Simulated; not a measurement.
The reference is Al₂Au (space group Fm-3m, No. 225; a = 6.061 Å; relaxed with 0.1 eV smearing). Axes: x, y, z lie along the cube axes.

The values are results of DFT with PBE, PAW potentials and a 420 eV plane-wave cutoff, no spin-orbit coupling, not measurements.

Before the change:

The pressure comes out as 0.0 GPa.

The change: biaxial strain +0.50 %, plane normal [001], relaxed out of plane (Cartesian); in-plane vectors clamped, the third vector and the atoms free.

Problem. What happens to the out-of-plane strain and pressure?

Solution. The out-of-plane strain is -0.61 %; the pressure (mean of the normal stresses, compression positive) goes from zero to -0.4 GPa.

No phonon test of stability was made.
